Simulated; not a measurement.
**bixbyite In2O3: the defect Zn_In**

Calculation: PBE, PAW (plane waves to 420 eV). The supercell holds 80 host sites (1×1×1 repeats of a cell of 80 atoms), with a 2×2×2 Γ-centred k-point sampling for the final energies. Site at the start: the In site of C3i symmetry (Wyckoff 8b). Charged cells carry a point-charge image correction with potential alignment at far atoms. Dielectric constants: PBE linear response of the host. Host gap at this level: 0.94 eV. A cell of this size leaves errors of a few tenths of an eV. PBE underestimates the host's gap, which shifts levels and can delocalise carriers. Spin–orbit coupling is left out. Each state is the lowest found from its start.

Formation energies E_f are given with the Fermi level at the valence-band maximum. Chemical conditions: In-rich (Δμ(In) = 0.00 eV, Δμ(Zn) = -0.25 eV, bounded by wurtzite ZnO; only phases computed here count, gases as isolated molecules at 0 K); O-rich (Δμ(In) = -3.89 eV, Δμ(Zn) = -2.85 eV, bounded by wurtzite ZnO; only phases computed here count, gases as isolated molecules at 0 K). Reference phases: In: tetragonal indium, Zn: hcp Zn.

Charges with a result: +1, 0, −1. Others weren't obtained, and one of them could lie lower, also by skipping a charge.

```tsv
charge	moment (μB)	point group	largest move off a lattice site (Å)	image correction with alignment (eV)	E_f, In-rich (eV)	E_f, O-rich (eV)
+1*	not spin-polarised	–	0.07	–	–	–
0†	1.0	–	0.06	0.00	2.71	1.41
−1	not spin-polarised	C3i	0.06	0.28	3.05	1.75
```

* At this level the carrier isn't localised at the defect: at charge +1 holes occupy the valence band. Such a state is shallow or no state of the defect, and this cell gives it no level.

† Not settled in this cell, so no level is given: charge 0: a level filled in part.

Point groups are those of the whole cell at tolerances of 0.03 and 0.1 Å ("near" where only the looser one holds); none is given for unsettled states.

Flagged in the runs: a host whose relaxation on this sampling wasn't shown to rest, host ions not shown at rest.

All states together cost about 2.8 core-hours (a rough figure).
